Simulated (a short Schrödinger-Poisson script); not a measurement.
Stack: symmetric double-gate stack, ZrO2 on p-type Ge(100), at 300 K.

| layer | material | thickness (nm) | Na (cm⁻³) |
|---|---|---|---|
| 1 | ZrO2 | 13.7 | - |
| 2 | Ge | 5 | 5e17 |
| 3 | ZrO2 | 13.7 | - |

Constants are typed, rounded textbook-type inputs, not results; the design itself was drawn at random and stands for no fabricated device. ZrO2: permittivity 25, conduction-band edge (eV) 1.4, gap (eV) 5.7, electron mass (mₑ) 0.3. Ge: permittivity 16, conduction-band edge (eV) 0, gap (eV) 0.664, Nv at 300 K (cm⁻³) 6e18.

Channel valleys (confinement mass, in-plane density-of-states mass, number): L4 0.12, 0.295, 4. At the gates, both at one voltage, the conduction-band edge of layer 1 lies 1.6 eV − eVg above the Fermi level of the channel. Gaps are held at their typed values at every temperature. Mesh 0.03 nm at interfaces.

From a short Schrödinger-Poisson script (our own, NumPy): 1D Poisson equation in equilibrium, electrons quantum, Hartree (BenDaniel-Duke, 12 states a valley, the channel's in-plane mass for all, wave functions ending at the dielectric), parabolic valleys, classical holes, full ionisation, no traps, pinning or gate leakage.

Problem. List the lowest subbands of each valley and their electrons at Vg = 1.7 V.

Solution. 
| valley | subband | energy from the Fermi level (meV) | electrons (cm⁻²) | share (%) |
|---|---|---|---|---|

All electrons: 2.29e13 cm⁻². Only the L valleys are kept; under strong confinement the Δ valleys of Ge fill too.
